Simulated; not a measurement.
Unnamed-code run on LaB₆ (P4mm, 7 atoms in the cell): self-consistent single point.

Computed with PBE, norm-conserving files (source: dft) (plane waves; the unnamed code).

The change in words: lattice scaled by 0.98; basis.ecutwfc: 420 eV → 1795 eV; hamiltonian.pseudopotentials: {kind: paw} (the program's default PAW files) → {kind: nc, source: dft}. Reference geometry:
```
CELL_PARAMETERS angstrom
      4.14752     0.00000     0.00000
      0.00000     4.14752     0.00000
      0.00000     0.00000     4.14752
ATOMIC_POSITIONS crystal
  La 0.00000 0.00000 0.01205
  B  0.80100 0.50000 0.50000
  B  0.50000 0.19900 0.50000
  B  0.50000 0.80100 0.50000
  B  0.19900 0.50000 0.50000
  B  0.50000 0.50000 0.80100
  B  0.50000 0.50000 0.19900
```

Reference input (self-consistent single point, DFT, PBE, plane waves, PAW files): basis.ecutwfc = 420 eV; kpoints.mp_grid.grid = 8 8 8; hamiltonian.xc = pbe; hamiltonian.pseudopotentials = {kind: paw} (the program's default PAW files); scf.occupations.method = fermi_dirac; scf.occupations.width = 0.1 eV. This run's input differs from it in these lines:

Unnamed-code input:
```diff
@@ -2,5 +2,5 @@
   lattice:
-    - [4.147520, 0.000000, 0.000000]
-    - [0.000000, 4.147520, 0.000000]
-    - [0.000000, 0.000000, 4.147520]
+    - [4.064570, 0.000000, 0.000000]
+    - [0.000000, 4.064570, 0.000000]
+    - [0.000000, 0.000000, 4.064570]
   atoms:
@@ -14,3 +14,3 @@
 basis:
-  ecutwfc: 420.0 eV
+  ecutwfc: 1795.0 eV
 kpoints:
@@ -21,4 +21,4 @@
   pseudopotentials:
-    paw: { folder: ./paw }
-    kind: paw
+    kind: nc
+    source: dft
 scf:
```

Log, with long lists cut:

```
SCF iter   1: F=—  HF=-1447.365265 eV  |F-HF|=—  |Δ(HF+E_count)|=         —  Δρ=7.89e-2  dr2=7.87e0  ethr=3.10e-3  ⟨swp⟩=20.9  Hψ=20657  notcnv=0  defer=2
all-band conjugate gradients solve this SCF's bands
preconditioner: auto → Kerker (q_TF=auto, 2.372 Å⁻¹)
SCF iter   2: F=—  HF=-1445.690143 eV  |F-HF|=—  |Δ(HF+E_count)|=    1.68e0  Δρ=4.55e-2  dr2=2.85e0  ethr=3.10e-3  ⟨swp⟩=3.1  Hψ=3726  notcnv=0  defer=19
   [... lines left out ...]
SCF iter   5: F=—  HF=-1444.780235 eV  |F-HF|=—  |Δ(HF+E_count)|=   8.90e-4  Δρ=6.27e-4  dr2=3.22e-4  ethr=1.74e-5  ⟨swp⟩=2.8  Hψ=2626  notcnv=0
SCF iter   6: F=—  HF=-1444.780268 eV  |F-HF|=—  |Δ(HF+E_count)|=   3.31e-5  Δρ=9.18e-5  dr2=3.90e-6  ethr=1.11e-6  ⟨swp⟩=2.7  Hψ=2781  notcnv=0
SCF iter   7: F=—  HF=-1444.780254 eV  |F-HF|=—  |Δ(HF+E_count)|=   1.40e-5  Δρ=2.28e-5  dr2=9.44e-7  ethr=1.35e-8  ⟨swp⟩=2.7  Hψ=2988  notcnv=0
SCF iter   8: F=-1444.780254 eV  HF=-1444.780254 eV  |F-HF|=2.41e-8  |Δ(HF+E_count)|=   2.18e-7  Δρ=3.91e-6  dr2=2.94e-8  ethr=3.45e-10  ⟨swp⟩=8.3  Hψ=11063  notcnv=0
SCF 1 converged in 8 iterations: F = -1444.780254 eV  dr2 = 2.94e-8
Free energy (F): -1444.780254 eV
Internal energy: -1444.756347 eV  (E = F + TS)
E sigma→0 (E₀):  -1444.768300 eV
Entropy (-TS):   -0.023907 eV (-3.415 meV/atom)
Fermi energy:    13.007583 eV
--- Forces (eV/Å), atoms counted from 1 ---
  atom   1  La     0.00000000     0.00000000    -0.35706165
  atom   2  B     -0.03729660     0.00000000     0.07877932
  atom   3  B      0.00000000     0.03729660     0.07877932
  atom   4  B      0.00000000    -0.03729660     0.07877932
  atom   5  B      0.03729660     0.00000000     0.07877932
  atom   6  B      0.00000000     0.00000000    -0.00794673
  atom   7  B     -0.00000000     0.00000000     0.04987504
--- Stress (GPa, compression-positive) ---
       12.900500       0.000000       0.000000
        0.000000      12.900500       0.000000
        0.000000       0.000000      12.953369
  P = ⅓ Tr σ = 12.9181 GPa (129.181 kbar)
  The stress holds the Pulay correction. Without it, at fixed plane waves, as pw.x and ABINIT print it: P = 12.9162 GPa
```

The run converged in 8 iterations. Against the reference run the pressure goes from 0.84 to 12.92 GPa and the largest force goes from 0.278 to 0.357 eV/Å.

The starting cell has typed, rounded lattice constants, without a prior relaxation at this level. Its lattice was rescaled by up to half a per cent. One atom was moved a little off its site on purpose. For this run, on top of that: lattice scaled by 0.98. The unnamed code's pressure includes its estimate of the finite-basis (Pulay) stress.

Cost on one core of a shared machine: roughly 50 s.
